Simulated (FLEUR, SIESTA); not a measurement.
A SIESTA input for a self-consistent single point of Ge (P-1, 2 atoms in the cell) (DFT, GGA PBE, numerical atomic orbitals TZP, PseudoDojo PBE standard norm-conserving potentials (rewritten from UPF to PSML)):

```
# files in the folder: Ge.psml (PseudoDojo PBE standard)
SystemName  Ge
SystemLabel ge

NumberOfAtoms                2
NumberOfSpecies              1
%block ChemicalSpeciesLabel
  1 32 Ge
%endblock ChemicalSpeciesLabel
LatticeConstant              1.0 Bohr
%block LatticeVectors
     0.000000000    5.387733903    5.387733903
     5.387733903    0.000000000    5.387733903
     5.387733903    5.387733903    0.000000000
%endblock LatticeVectors
AtomicCoordinatesFormat      Ang
%block AtomicCoordinatesAndAtomicSpecies
    -0.012527584   -0.063678559   -0.001827533  1
     1.438060584    1.489211559    1.427360533  1
%endblock AtomicCoordinatesAndAtomicSpecies

XC.functional                GGA
XC.authors                   PBE
PAO.BasisSize                TZP
PAO.EnergyShift              0.01 Ry
MeshCutoff                   300 Ry
%block kgrid.MonkhorstPack
    5   0   0  0.0
    0   5   0  0.0
    0   0   5  0.0
%endblock kgrid.MonkhorstPack
OccupationFunction           FD
ElectronicTemperature        10.0 meV

MaxSCFIterations             150
SCF.Mixer.Method             Pulay
SCF.Mixer.Weight             0.1
SCF.Mixer.History            8
SCF.DM.Tolerance             1.0E-04
Diag.ParallelOverK           true
WriteForces                  true
```

### Question
Translate this input to FLEUR.

### Answer
One input that does it (others would too):

Input of the input generator:

```
Ge FLAPW
&input film=f /
-0.0000000000 2.8510660000 2.8510660000
2.8510660000 -0.0000000000 2.8510660000
2.8510660000 2.8510660000 -0.0000000000
1.8897261246
1.0 1.0 1.0

2
32 -0.0092910000 0.0086500000 -0.0130440000
32 0.2592910000 0.2413500000 0.2630440000

&comp jspins=1 /
&kpt div1=5 div2=5 div3=5 /
&end /
```

```xml
<?xml version="1.0" encoding="UTF-8" standalone="no"?>
<fleurInput fleurInputVersion="0.39">
   <comment>
      Ge FLAPW                                                                                            
   </comment>
   <calculationSetup>
      <cutoffs Kmax="3.6" Gmax="12.6" GmaxXC="12.6" numbands="0"/>
      <scfLoop itmax="100" minDistance="0.00001" maxIterBroyd="15" imix="Anderson" alpha="0.05" precondParam="0.0" spinf="2.0"/>
      <coreElectrons ctail="T" frcor="F" kcrel="0" coretail_lmax="0"/>
      <xcFunctional name="pbe" relativisticCorrections="F"/>
      <magnetism jspins="1"/>
      <soc l_soc="F" theta="0.0" phi="0.0" spav="F"/>
      <expertModes spex="0" secvar="F"/>
      <geometryOptimization l_f="T" forcealpha="1.0" forcemix="BFGS" epsdisp="0.00001" epsforce="0.00001"/>
      <ldaU l_linMix="F" mixParam="0.05" spinf="1.0"/>
   </calculationSetup>
   <cell>
      <bzIntegration valenceElectrons="28.0" mode="hist" fermiSmearingEnergy="0.00036749">
         <kPointListSelection listName="default-1"/>
         <!-- k-points included here -->
         <xi:include xmlns:xi="http://www.w3.org/2001/XInclude" href="kpts.xml"> </xi:include>
      </bzIntegration>
      <!-- symmetry operations included here -->
      <xi:include xmlns:xi="http://www.w3.org/2001/XInclude" href="sym.xml"> </xi:include>
      <bulkLattice scale="1.0">
         <bravaisMatrix>
            <row-1>    0.0000000000000000     5.3877339031588232     5.3877339031588232</row-1>
            <row-2>    5.3877339031588232     0.0000000000000000     5.3877339031588232</row-2>
            <row-3>    5.3877339031588232     5.3877339031588232     0.0000000000000000</row-3>
         </bravaisMatrix>
      </bulkLattice>
   </cell>
   <atomSpecies>
      <species name="Germanium (Ge)" element="Ge" atomicNumber="32">
         <mtSphere radius="2.17" gridPoints="751" logIncrement="0.016"/>
         <atomicCutoffs lmax="8" lnonsphr="6"/>
         <electronConfig flipSpins="F">
            <coreConfig>(1s1/2) (2s1/2) (2p1/2) (2p3/2) (3s1/2) (3p1/2) (3p3/2)</coreConfig>
            <valenceConfig>(4s1/2) (3d3/2) (3d5/2) (4p1/2) (4p3/2)</valenceConfig>
            <stateOccupation state="(4p1/2)" spinUp="0.3333333333333" spinDown="0.3333333333333"/>
            <stateOccupation state="(4p3/2)" spinUp="0.6666666666667" spinDown="0.6666666666667"/>
         </electronConfig>
         <energyParameters s="4" p="4" d="3" f="4"/>
         <lo type="HELO" l="2" n="4" eDeriv="0"/>
      </species>
   </atomSpecies>
   <atomGroups>
      <atomGroup species="Germanium (Ge)">
         <relPos label="                   1">-.1342910000 -.1163500000 -.1380440000</relPos>
         <relPos label="                   2">.1342910000 .1163500000 .1380440000</relPos>
         <force calculate="T" relaxXYZ="TTT"/>
      </atomGroup>
   </atomGroups>
   <output dos="F" band="F" slice="F">
      <checks vchk="F" cdinf="F"/>
      <bandDOS minEnergy="-.5*Htr" maxEnergy="0.5*Htr" sigma="0.015" storeEVData="T"/>
      <vacuumDOS vacdos="F" integ="F" star="F" nstars="0" locx1="0.0" locy1="0.0" locx2="0.0" locy2="0.0" nstm="0" tworkf="0.0"/>
      <unfoldingBand unfoldBand="F" supercellX="1" supercellY="1" supercellZ="1"/>
      <plotting iplot="0" polar="F">
         <plot TwoD="T" vec1="  1.0  0.0  0.0" vec2="  0.0  1.0  0.0" vec3="  0.0  0.0  1.0" zero="  0.0  0.0  0.0" file="plot"/>
      </plotting>
      <chargeDensitySlicing numkpt="0" minEigenval="0.0" maxEigenval="0.0" nnne="0" pallst="F"/>
      <specialOutput eonly="F"/>
      <magneticCircularDichroism mcd="F" energyLo="-10.0" energyUp="0.0"/>
   </output>
  <!-- We include the file relax.xml here to enable relaxations (see documentation) -->
  <xi:include xmlns:xi="http://www.w3.org/2001/XInclude" href="relax.xml"> <xi:fallback/> </xi:include>
</fleurInput>
```

Basis settings and potentials, where a program has them, do not carry over. This input uses DFT, PBE, all-electron FLAPW (FLEUR), scalar-relativistic valence.

The starting cell has typed, rounded lattice constants, without a prior relaxation at this level. Its lattice was rescaled by a random factor within 2.5 % of one. For this run, on top of that: atoms moved at random.
